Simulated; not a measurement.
The reference is AlN in the rock salt structure (space group Fm-3m, No. 225; a = 4.045 Å; a cell from a computed database, its experimental status unchecked).

Modification: the cell is scaled by 0.9883 in all directions; the atoms relax in the strained cell.

Levels (PAW): PBEsol (420 eV, spin-orbit coupling left out); r2SCAN (500 eV, no spin-orbit coupling).

The geometry is relaxed with PBEsol.

| Quantity | Result |
|---|---|
| PBEsol smallest direct gap | 6.14 eV |
| PBEsol electron mass | 0.59 mₑ along k, 0.34 mₑ across (at X) |
| PBEsol lowest conduction level above the VBM at special points | X 4.89 eV; K 5.99 eV; U 5.99 eV; Γ 6.14 eV |
| PBEsol pressure | 9.95 GPa |

Question: How does going to r2SCAN change the smallest direct gap, electron mass, lowest conduction level above the VBM at special points and pressure?

Answer: The smallest direct gap rises by 0.84 eV (6.14 eV → 6.98 eV); the electron mass goes from 0.59 mₑ along k, 0.34 mₑ across (at X) to 0.58 mₑ along k, 0.35 mₑ across (at X); the lowest conduction level above the VBM at special points becomes X 5.83 eV; K 6.93 eV; U 6.93 eV; Γ 6.98 eV (PBEsol: X 4.89 eV; K 5.99 eV; U 5.99 eV; Γ 6.14 eV); the pressure decreases by 1.25 GPa to 8.70 GPa.

Single points use the geometry relaxed with PBEsol. Their cutoffs differ, which shifts pressures a little. Masses are band curvatures over ±0.01 Å⁻¹ around the edge. Along k means along the line from Γ to the band edge. Stability against distortions was not tested. This is not the structure that AlN has at room temperature and ambient pressure.
